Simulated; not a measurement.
# Antifluorite Rb2S: band gap by level of theory

No measured gap is given here.

| level (code) | value (eV) | cell (Å³/atom) |
|---|---|---|
| LDA+SOC | 1.81 | 37.31 |
| PBE | 2.12 | 37.31 |
| rVV10 | 1.62 | 38.58 |
| HSE06 | 3.03 | 37.31 |
| Hartree–Fock | 8.61 | 37.31 |

Computed values are for a static lattice. Levels without +SOC have no spin–orbit coupling; where heavier elements are present it shifts gaps, mostly down, and can invert bands.  rVV10: the gap is read on the k mesh or supercell of the run alone and can be too large. Values are at the measured cell; rVV10 at the level's own relaxed cell. Cutoffs and k meshes differ between the levels. The program's density-functional and Hartree–Fock values are scalar-relativistic unless marked +SOC, with PAW data made under PBE.

The program is a code for electronic structure.
